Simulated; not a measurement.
```yaml
crystal:
  lattice:
    - [4.38143, 0.00000, 0.00000]
    - [0.00000, 6.19627, 0.00000]
    - [0.00000, 0.00000, 25.95357]
  atoms:
    - { symbol: Se, position: [0.75000, 0.50273, 0.28173] }
    - { symbol: Cd, position: [0.25000, 0.30438, 0.30960] }
    - { symbol: Se, position: [0.25000, 0.98407, 0.37591] }
    - { symbol: Cd, position: [0.75000, 0.73386, 0.36774] }
    - { symbol: Se, position: [0.75000, 0.48813, 0.45515] }
    - { symbol: Cd, position: [0.25000, 0.23683, 0.46111] }
    - { symbol: Se, position: [0.25000, 0.98813, 0.54485] }
    - { symbol: Cd, position: [0.75000, 0.73683, 0.53889] }
    - { symbol: Se, position: [0.75000, 0.48407, 0.62409] }
    - { symbol: Cd, position: [0.25000, 0.23386, 0.63226] }
    - { symbol: Se, position: [0.25000, 0.00273, 0.71827] }
    - { symbol: Cd, position: [0.75000, 0.80438, 0.69040] }
```

No spin polarisation.

All numbers come from PBE/PAW, no SOC. Settings: 8×6×1 k-points, 0.05 eV Fermi–Dirac smearing. The cell is a slab with vacuum along z.

What is the computed band gap?

1.12 eV.

Estimate the gap character.

Direct at Γ.

No phonon test of stability was made. The cell was made from CdSe in the zinc blende structure (space group F-43m, No. 216) by this change: a free-standing slab of 6 layers (12 atoms, 2 a layer) is cut normal to [110], with 15 Å of vacuum and the in-plane cell held at bulk.
